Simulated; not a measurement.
A run: Nb with a change (biaxial strain +1.50 %, plane normal [001], relaxed out of plane); PBE (PAW; 420 eV plane waves; no spin-orbit coupling).

Input:

Input:
```yaml
crystal:
  lattice:
    - [3.3611448567, 0, 0]
    - [0, 3.3611448567, 0]
    - [1.6805724284, -1.6805724284, 1.6433183597]
  atoms:
    - { symbol: Nb, position: [0, 0, 0] }
basis: { ecutwfc: 420, ecutrho_ratio: 4, xc_grid: 2, fft_grid_basis: typed }
kpoints: { mp_grid: { grid: [28, 28, 28] } }
hamiltonian:
  xc: pbe
  dispersion: none
  pseudopotentials: { kind: paw }
scf: { occupations: { method: fermi_dirac, width: 0.1 } }
relax: { f_tol: 0.005, max_steps: 50, cell: { stress_tol: 0.01, fix: [a, b, gamma] } }
output: { forces: true, stress: true }
checkpoint: { write: state.ck, write_every: 1000 }
```

Output (explanatory and most iteration lines left out):

```
Relaxation: its limit of steps is 50 (relax.max_steps)
Pseudopotential: Nb, paw, valence charge 13
Crystal: 1 atoms, lattice volume = 18.565 Å³
Basis set: ecut = 420 eV, 369 PW (Γ), exchange–correlation on 48×48×40 points (8 copies of the dense FFT grid, shifted against one another)
Bands: 11, of which v1, the nominal top of the filled ones, is band 7 counted from 1 (6 counted from 0)
Symmetry: 16 space group operations
Space group: I4/mmm (ITA 139), of the structure as read, at distance tolerance 2.6e-5 Å
k-points: 1639 of 21952
Functional: x = pbe(κ = 0.804, μ = 0.2195149727645171), c = pbe(β = 0.06672455060314922)
SCF iter   1: F=—  HF=-4552.302093 eV  |F-HF|=—  |Δ(HF+E_count)|=         —  Δρ=3.04e-3  dr2=1.38e-3  ethr=1.77e-3  ⟨swp⟩=5.0  Hψ=105374  notcnv=0
SCF iter   2: F=—  HF=-4552.301849 eV  |F-HF|=—  |Δ(HF+E_count)|=   2.44e-4  Δρ=1.24e-3  dr2=1.39e-4  ethr=1.06e-5  ⟨swp⟩=2.3  Hψ=38534  notcnv=0
SCF 1 converged in 6 iterations: F = -4552.301870 eV  dr2 = 3.11e-11
relax step   1: F+E_penalty+E_count = -4552.30187038 eV  Δ(F+E_penalty+E_count) = +0.000e0 eV  max|allowed force component| = 0.000e0 eV/Å  Δτ_max = 0.0000 Å  P = -3.580 GPa  Ω = 18.565 Å³  fix = [a, b, gamma]  reactions: a -4.318, b -4.318 GPa  (6 SCF iters, dr2 threshold 1.00e-7 eV, accepted)
[... steps on the carried basis left out ...]
relax step   4: F+E_penalty+E_count = -4552.30304032 eV  Δ(F+E_penalty+E_count) = -1.306e-6 eV  max|allowed force component| = 0.000e0 eV/Å  Δτ_max = 0.0000 Å  P = -2.079 GPa  Ω = 18.393 Å³  energy of the carried Pulay correction = +3.093e-5 eV  fix = [a, b, gamma]  reactions: a -3.118, b -3.118 GPa  (3 SCF iters, dr2 threshold 6.06e-9 eV, accepted)
Crystal: 1 atoms, lattice volume = 18.393 Å³
SCF iter   1: F=—  HF=-4552.303010 eV  |F-HF|=—  |Δ(HF+E_count)|=         —  Δρ=1.89e-5  dr2=8.91e-9  ethr=1.81e-8  ⟨swp⟩=3.1  Hψ=159066  notcnv=0
SCF iter   2: F=—  HF=-4552.303010 eV  |F-HF|=—  |Δ(HF+E_count)|=   2.64e-8  Δρ=8.95e-6  dr2=1.66e-9  ethr=6.85e-11  ⟨swp⟩=2.6  Hψ=28919  notcnv=0
SCF 5 converged in 5 iterations: F = -4552.303010 eV  dr2 = 4.88e-14
SCF converged after 5 iterations
Free energy (F): -4552.303010 eV
Internal energy: -4552.253651 eV  (E = F + TS)
E sigma→0 (E₀):  -4552.278330 eV
Entropy (-TS):   -0.049359 eV (-49.359 meV/atom)
Fermi energy:    17.372613 eV
--- Forces (eV/Å), atoms counted from 1 ---
  atom   1  Nb     0.00000000     0.00000000     0.00000000
--- Stress (GPa, compression-positive) ---
       -3.117252      -0.000000       0.000000
       -0.000000      -3.117252      -0.000000
        0.000000      -0.000000      -0.001770
  P = ⅓ Tr σ = -2.0788 GPa (-20.788 kbar)
--- Relaxed structure (4 steps of the walk, 3 accepted, 1 SCFs on fresh bases) ---
  cell:  # Å, volume = 18.3927 Å³
    - [3.3611448567, 3.8894779009828306e-22, -5.1133327705873506e-11]
    - [3.8895051640585764e-22, 3.3611448567, 5.113332844184478e-11]
    - [1.680572428374768, -1.680572428374768, 1.6280595514432665]
  atoms:
    - { symbol: Nb, position: [0.0, 0.0, 0.0] }
```

Whether these cells are dynamically stable was not tested. All final runs are without spin polarisation. The cell was made from Nb in the bcc (W type) structure (space group Im-3m, No. 229) by this change: biaxial strain +1.50 %, plane normal [001], relaxed out of plane.
